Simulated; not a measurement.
We consider corundum In2O3 (high-pressure phase), described by PBE-D4 (plane waves, PAW).

Settings: plane-wave cutoff 500 eV, scalar-relativistic PAW data made under PBE.

Computed at the level's own relaxed cell.

Give the computed volume per atom, lattice constant a and c axis length.


- volume per atom = 12.97 Å³/atom
- lattice constant a = 5.545 Å
- c axis length = 14.606 Å

Spin–orbit coupling is not included.

The program is an electronic-structure code.
